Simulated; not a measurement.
**How the equilibrium lattice constant a of ZrCu (Pm-3m, No. 221; start mp-2210) moves with the method**

No measured value is used here.

Put these levels in order of the equilibrium lattice constant a that they give for ZrCu (Pm-3m, No. 221; start mp-2210), smallest first: LDA, PBE, PBEsol, r²SCAN.

LDA (3.194 Å), PBEsol (3.226 Å), r²SCAN (3.256 Å), PBE (3.272 Å)

LDA, PBEsol, r²SCAN, PBE: the relaxation could not lower the start's symmetry, so the cell can be a saddle point above a distorted one. The program's density-functional and Hartree–Fock values are scalar-relativistic unless marked +SOC, with PAW data made under PBE.

A start named mp-… is a Materials Project structure, which can be a computed phase never made.
